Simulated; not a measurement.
Take AgI in the zinc blende structure (space group F-43m, No. 216; a = 6.628 Å) as the base.

Computed with PBE, PAW, 420 eV (no spin-orbit coupling).

Base values:

| Property | Result |
|---|---|
| Valley order | Γ 1.34 eV; L along ⟨111⟩ 2.79 eV |
| Lattice parameter a | 6.628 Å |
| Width of the top valence band | 1.59 eV |

Now apply this change: cell and atoms relaxed at a pressure of 18 GPa.

Task: What does the calculation give for the valley order, lattice parameter a and width of the top valence band after the change?

Result: The valley order (the lowest conduction-band minima on the path, energy above the VBM, named in the base's zone) goes from Γ 1.34 eV; L along ⟨111⟩ 2.79 eV to Γ 1.37 eV; L along ⟨111⟩ 2.58 eV; the lattice parameter a drops by 0.6416 Å to 5.987 Å; the width of the top valence band grows by 1.19 eV, from 1.59 eV to 2.78 eV.

Spin-orbit coupling, missing from the scalar runs, can matter with I. The levels and masses belong to the bands next to the band gap. Load acts through the strain it causes; cell and atoms are relaxed under it. Stability against distortions was not tested. Real AgI turns to denser phases, rock salt among them, far below 18 GPa; those were not computed, so the compressed zinc blende cell here is hypothetical.
